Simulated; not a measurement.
Electronic density of states of amorphous Si24O50Sn, density 2.34 g/cm³, on a 2×2×2 Γ-centred mesh with a Gaussian width of 0.1 eV; energies count from the Fermi level, whose place inside the gap is arbitrary. Cell and mesh are small, so fine structure isn't converged. Computed with PBE, scalar-relativistic without spin-orbit coupling (plane waves to 420 eV, PAW). Sampling: a 2×2×2 Γ-centred mesh; Fermi-Dirac width 0.02 eV; no spin polarisation. At PBE the levels at the filled edge of the gap are localised (band-tail or defect states). The lowest empty level is a single, nearly flat one well below the other empty levels, so it too is a dopant or defect level and not the host's conduction band edge.

The cell was made by melting and quenching with the CHGNet potential and then relaxed with DFT. O atoms were pushed apart under 1.9 Å during the dynamics, to hinder bonds among them. The hot cell started wider than the set density and was brought back towards it in steps. It is the lowest in DFT energy of 2 quenches. It is a model cell: composition and starting density were chosen by hand, and all elements were melted together. No dispersion term was used. Its density started from a set value of 2.34 and ended at 2.34 g/cm³. The quench (nominally 400 K/ps over its main leg) was far faster than any real one, so the model tends to hold more defects than a real film. Values belong to this one cell and scatter from quench to quench. The volume was held where the preparation left it and the shape relaxed, at a PBE pressure of 0.3 GPa.

```json
[
 {"E - EF (eV)": "-12.00", "states/(eV atom)": "0.00"},
 {"E - EF (eV)": "-11.90", "states/(eV atom)": "0.00"},
 {"E - EF (eV)": "-11.80", "states/(eV atom)": "0.00"},
 {"E - EF (eV)": "-11.70", "states/(eV atom)": "0.00"},
 {"E - EF (eV)": "-11.60", "states/(eV atom)": "0.00"},
 {"E - EF (eV)": "-11.50", "states/(eV atom)": "0.00"},
 {"E - EF (eV)": "-11.40", "states/(eV atom)": "0.00"},
 {"E - EF (eV)": "-11.30", "states/(eV atom)": "0.00"},
 {"E - EF (eV)": "-11.20", "states/(eV atom)": "0.00"},
 {"E - EF (eV)": "-11.10", "states/(eV atom)": "0.01"},
 {"E - EF (eV)": "-11.00", "states/(eV atom)": "0.05"},
 {"E - EF (eV)": "-10.90", "states/(eV atom)": "0.11"},
 {"E - EF (eV)": "-10.80", "states/(eV atom)": "0.13"},
 {"E - EF (eV)": "-10.70", "states/(eV atom)": "0.15"},
 {"E - EF (eV)": "-10.60", "states/(eV atom)": "0.12"},
 {"E - EF (eV)": "-10.50", "states/(eV atom)": "0.15"},
 {"E - EF (eV)": "-10.40", "states/(eV atom)": "0.18"},
 {"E - EF (eV)": "-10.30", "states/(eV atom)": "0.18"},
 {"E - EF (eV)": "-10.20", "states/(eV atom)": "0.17"},
 {"E - EF (eV)": "-10.10", "states/(eV atom)": "0.19"},
 {"E - EF (eV)": "-10.00", "states/(eV atom)": "0.23"},
 {"E - EF (eV)": "-9.90", "states/(eV atom)": "0.21"},
 {"E - EF (eV)": "-9.80", "states/(eV atom)": "0.17"},
 {"E - EF (eV)": "-9.70", "states/(eV atom)": "0.18"},
 {"E - EF (eV)": "-9.60", "states/(eV atom)": "0.21"},
 {"E - EF (eV)": "-9.50", "states/(eV atom)": "0.21"},
 {"E - EF (eV)": "-9.40", "states/(eV atom)": "0.20"},
 {"E - EF (eV)": "-9.30", "states/(eV atom)": "0.24"},
 {"E - EF (eV)": "-9.20", "states/(eV atom)": "0.23"},
 {"E - EF (eV)": "-9.10", "states/(eV atom)": "0.20"},
 {"E - EF (eV)": "-9.00", "states/(eV atom)": "0.20"},
 {"E - EF (eV)": "-8.90", "states/(eV atom)": "0.20"},
 {"E - EF (eV)": "-8.80", "states/(eV atom)": "0.22"},
 {"E - EF (eV)": "-8.70", "states/(eV atom)": "0.23"},
 {"E - EF (eV)": "-8.60", "states/(eV atom)": "0.19"},
 {"E - EF (eV)": "-8.50", "states/(eV atom)": "0.15"},
 {"E - EF (eV)": "-8.40", "states/(eV atom)": "0.13"},
 {"E - EF (eV)": "-8.30", "states/(eV atom)": "0.17"},
 {"E - EF (eV)": "-8.20", "states/(eV atom)": "0.20"},
 {"E - EF (eV)": "-8.10", "states/(eV atom)": "0.23"},
 {"E - EF (eV)": "-8.00", "states/(eV atom)": "0.20"},
 {"E - EF (eV)": "-7.90", "states/(eV atom)": "0.19"},
 {"E - EF (eV)": "-7.80", "states/(eV atom)": "0.21"},
 {"E - EF (eV)": "-7.70", "states/(eV atom)": "0.20"},
 {"E - EF (eV)": "-7.60", "states/(eV atom)": "0.33"},
 {"E - EF (eV)": "-7.50", "states/(eV atom)": "0.53"},
 {"E - EF (eV)": "-7.40", "states/(eV atom)": "0.57"},
 {"E - EF (eV)": "-7.30", "states/(eV atom)": "0.54"},
 {"E - EF (eV)": "-7.20", "states/(eV atom)": "0.55"},
 {"E - EF (eV)": "-7.10", "states/(eV atom)": "0.57"},
 {"E - EF (eV)": "-7.00", "states/(eV atom)": "0.53"},
 {"E - EF (eV)": "-6.90", "states/(eV atom)": "0.45"},
 {"E - EF (eV)": "-6.80", "states/(eV atom)": "0.41"},
 {"E - EF (eV)": "-6.70", "states/(eV atom)": "0.42"},
 {"E - EF (eV)": "-6.60", "states/(eV atom)": "0.42"},
 {"E - EF (eV)": "-6.50", "states/(eV atom)": "0.35"},
 {"E - EF (eV)": "-6.40", "states/(eV atom)": "0.34"},
 {"E - EF (eV)": "-6.30", "states/(eV atom)": "0.26"},
 {"E - EF (eV)": "-6.20", "states/(eV atom)": "0.19"},
 {"E - EF (eV)": "-6.10", "states/(eV atom)": "0.37"},
 {"E - EF (eV)": "-6.00", "states/(eV atom)": "0.51"},
 {"E - EF (eV)": "-5.90", "states/(eV atom)": "0.45"},
 {"E - EF (eV)": "-5.80", "states/(eV atom)": "0.42"},
 {"E - EF (eV)": "-5.70", "states/(eV atom)": "0.40"},
 {"E - EF (eV)": "-5.60", "states/(eV atom)": "0.28"},
 {"E - EF (eV)": "-5.50", "states/(eV atom)": "0.22"},
 {"E - EF (eV)": "-5.40", "states/(eV atom)": "0.23"},
 {"E - EF (eV)": "-5.30", "states/(eV atom)": "0.25"},
 {"E - EF (eV)": "-5.20", "states/(eV atom)": "0.29"},
 {"E - EF (eV)": "-5.10", "states/(eV atom)": "0.41"},
 {"E - EF (eV)": "-5.00", "states/(eV atom)": "0.55"},
 {"E - EF (eV)": "-4.90", "states/(eV atom)": "0.67"},
 {"E - EF (eV)": "-4.80", "states/(eV atom)": "0.71"},
 {"E - EF (eV)": "-4.70", "states/(eV atom)": "0.69"},
 {"E - EF (eV)": "-4.60", "states/(eV atom)": "0.66"},
 {"E - EF (eV)": "-4.50", "states/(eV atom)": "0.68"},
 {"E - EF (eV)": "-4.40", "states/(eV atom)": "0.68"},
 {"E - EF (eV)": "-4.30", "states/(eV atom)": "0.70"},
 {"E - EF (eV)": "-4.20", "states/(eV atom)": "0.71"},
 {"E - EF (eV)": "-4.10", "states/(eV atom)": "0.76"},
 {"E - EF (eV)": "-4.00", "states/(eV atom)": "0.78"},
 {"E - EF (eV)": "-3.90", "states/(eV atom)": "0.76"},
 {"E - EF (eV)": "-3.80", "states/(eV atom)": "0.79"},
 {"E - EF (eV)": "-3.70", "states/(eV atom)": "0.86"},
 {"E - EF (eV)": "-3.60", "states/(eV atom)": "0.83"},
 {"E - EF (eV)": "-3.50", "states/(eV atom)": "0.78"},
 {"E - EF (eV)": "-3.40", "states/(eV atom)": "0.82"},
 {"E - EF (eV)": "-3.30", "states/(eV atom)": "0.89"},
 {"E - EF (eV)": "-3.20", "states/(eV atom)": "0.93"},
 {"E - EF (eV)": "-3.10", "states/(eV atom)": "1.00"},
 {"E - EF (eV)": "-3.00", "states/(eV atom)": "0.99"},
 {"E - EF (eV)": "-2.90", "states/(eV atom)": "0.93"},
 {"E - EF (eV)": "-2.80", "states/(eV atom)": "0.86"},
 {"E - EF (eV)": "-2.70", "states/(eV atom)": "0.82"},
 {"E - EF (eV)": "-2.60", "states/(eV atom)": "0.84"},
 {"E - EF (eV)": "-2.50", "states/(eV atom)": "0.89"},
 {"E - EF (eV)": "-2.40", "states/(eV atom)": "0.91"},
 {"E - EF (eV)": "-2.30", "states/(eV atom)": "0.79"},
 {"E - EF (eV)": "-2.20", "states/(eV atom)": "0.49"},
 {"E - EF (eV)": "-2.10", "states/(eV atom)": "0.31"},
 {"E - EF (eV)": "-2.00", "states/(eV atom)": "0.14"},
 {"E - EF (eV)": "-1.90", "states/(eV atom)": "0.14"},
 {"E - EF (eV)": "-1.80", "states/(eV atom)": "0.10"},
 {"E - EF (eV)": "-1.70", "states/(eV atom)": "0.01"},
 {"E - EF (eV)": "-1.60", "states/(eV atom)": "0.00"},
 {"E - EF (eV)": "-1.50", "states/(eV atom)": "0.00"},
 {"E - EF (eV)": "-1.40", "states/(eV atom)": "0.00"},
 {"E - EF (eV)": "-1.30", "states/(eV atom)": "0.00"},
 {"E - EF (eV)": "-1.20", "states/(eV atom)": "0.00"},
 {"E - EF (eV)": "-1.10", "states/(eV atom)": "0.00"},
 {"E - EF (eV)": "-1.00", "states/(eV atom)": "0.00"},
 {"E - EF (eV)": "-0.90", "states/(eV atom)": "0.00"},
 {"E - EF (eV)": "-0.80", "states/(eV atom)": "0.00"},
 {"E - EF (eV)": "-0.70", "states/(eV atom)": "0.00"},
 {"E - EF (eV)": "-0.60", "states/(eV atom)": "0.00"},
 {"E - EF (eV)": "-0.50", "states/(eV atom)": "0.00"},
 {"E - EF (eV)": "-0.40", "states/(eV atom)": "0.00"},
 {"E - EF (eV)": "-0.30", "states/(eV atom)": "0.00"},
 {"E - EF (eV)": "-0.20", "states/(eV atom)": "0.00"},
 {"E - EF (eV)": "-0.10", "states/(eV atom)": "0.00"},
 {"E - EF (eV)": "0.00", "states/(eV atom)": "0.00"},
 {"E - EF (eV)": "0.10", "states/(eV atom)": "0.00"},
 {"E - EF (eV)": "0.20", "states/(eV atom)": "0.00"},
 {"E - EF (eV)": "0.30", "states/(eV atom)": "0.00"},
 {"E - EF (eV)": "0.40", "states/(eV atom)": "0.00"},
 {"E - EF (eV)": "0.50", "states/(eV atom)": "0.00"},
 {"E - EF (eV)": "0.60", "states/(eV atom)": "0.00"},
 {"E - EF (eV)": "0.70", "states/(eV atom)": "0.00"},
 {"E - EF (eV)": "0.80", "states/(eV atom)": "0.00"},
 {"E - EF (eV)": "0.90", "states/(eV atom)": "0.00"},
 {"E - EF (eV)": "1.00", "states/(eV atom)": "0.00"},
 {"E - EF (eV)": "1.10", "states/(eV atom)": "0.00"},
 {"E - EF (eV)": "1.20", "states/(eV atom)": "0.00"},
 {"E - EF (eV)": "1.30", "states/(eV atom)": "0.00"},
 {"E - EF (eV)": "1.40", "states/(eV atom)": "0.00"},
 {"E - EF (eV)": "1.50", "states/(eV atom)": "0.00"},
 {"E - EF (eV)": "1.60", "states/(eV atom)": "0.00"},
 {"E - EF (eV)": "1.70", "states/(eV atom)": "0.01"},
 {"E - EF (eV)": "1.80", "states/(eV atom)": "0.07"},
 {"E - EF (eV)": "1.90", "states/(eV atom)": "0.13"},
 {"E - EF (eV)": "2.00", "states/(eV atom)": "0.06"},
 {"E - EF (eV)": "2.10", "states/(eV atom)": "0.00"},
 {"E - EF (eV)": "2.20", "states/(eV atom)": "0.00"},
 {"E - EF (eV)": "2.30", "states/(eV atom)": "0.00"},
 {"E - EF (eV)": "2.40", "states/(eV atom)": "0.00"},
 {"E - EF (eV)": "2.50", "states/(eV atom)": "0.00"},
 {"E - EF (eV)": "2.60", "states/(eV atom)": "0.00"},
 {"E - EF (eV)": "2.70", "states/(eV atom)": "0.00"},
 {"E - EF (eV)": "2.80", "states/(eV atom)": "0.00"},
 {"E - EF (eV)": "2.90", "states/(eV atom)": "0.00"},
 {"E - EF (eV)": "3.00", "states/(eV atom)": "0.00"},
 {"E - EF (eV)": "3.10", "states/(eV atom)": "0.00"},
 {"E - EF (eV)": "3.20", "states/(eV atom)": "0.00"},
 {"E - EF (eV)": "3.30", "states/(eV atom)": "0.01"},
 {"E - EF (eV)": "3.40", "states/(eV atom)": "0.02"},
 {"E - EF (eV)": "3.50", "states/(eV atom)": "0.03"},
 {"E - EF (eV)": "3.60", "states/(eV atom)": "0.03"},
 {"E - EF (eV)": "3.70", "states/(eV atom)": "0.03"},
 {"E - EF (eV)": "3.80", "states/(eV atom)": "0.03"},
 {"E - EF (eV)": "3.90", "states/(eV atom)": "0.04"},
 {"E - EF (eV)": "4.00", "states/(eV atom)": "0.08"},
 {"E - EF (eV)": "4.10", "states/(eV atom)": "0.09"},
 {"E - EF (eV)": "4.20", "states/(eV atom)": "0.08"},
 {"E - EF (eV)": "4.30", "states/(eV atom)": "0.06"},
 {"E - EF (eV)": "4.40", "states/(eV atom)": "0.06"},
 {"E - EF (eV)": "4.50", "states/(eV atom)": "0.08"},
 {"E - EF (eV)": "4.60", "states/(eV atom)": "0.10"},
 {"E - EF (eV)": "4.70", "states/(eV atom)": "0.14"},
 {"E - EF (eV)": "4.80", "states/(eV atom)": "0.16"},
 {"E - EF (eV)": "4.90", "states/(eV atom)": "0.18"},
 {"E - EF (eV)": "5.00", "states/(eV atom)": "0.17"},
 {"E - EF (eV)": "5.10", "states/(eV atom)": "0.13"},
 {"E - EF (eV)": "5.20", "states/(eV atom)": "0.11"},
 {"E - EF (eV)": "5.30", "states/(eV atom)": "0.15"},
 {"E - EF (eV)": "5.40", "states/(eV atom)": "0.17"},
 {"E - EF (eV)": "5.50", "states/(eV atom)": "0.16"},
 {"E - EF (eV)": "5.60", "states/(eV atom)": "0.16"},
 {"E - EF (eV)": "5.70", "states/(eV atom)": "0.21"},
 {"E - EF (eV)": "5.80", "states/(eV atom)": "0.25"},
 {"E - EF (eV)": "5.90", "states/(eV atom)": "0.27"},
 {"E - EF (eV)": "6.00", "states/(eV atom)": "0.33"},
 {"E - EF (eV)": "6.10", "states/(eV atom)": "0.33"},
 {"E - EF (eV)": "6.20", "states/(eV atom)": "0.30"},
 {"E - EF (eV)": "6.30", "states/(eV atom)": "0.34"},
 {"E - EF (eV)": "6.40", "states/(eV atom)": "0.38"},
 {"E - EF (eV)": "6.50", "states/(eV atom)": "0.40"},
 {"E - EF (eV)": "6.60", "states/(eV atom)": "0.46"},
 {"E - EF (eV)": "6.70", "states/(eV atom)": "0.47"},
 {"E - EF (eV)": "6.80", "states/(eV atom)": "0.50"},
 {"E - EF (eV)": "6.90", "states/(eV atom)": "0.51"},
 {"E - EF (eV)": "7.00", "states/(eV atom)": "0.51"}
]
```

The gap between the highest filled and the lowest empty level on this mesh is 3.69 eV, which isn't the host's band gap; the broadening fills part of it in the curve.
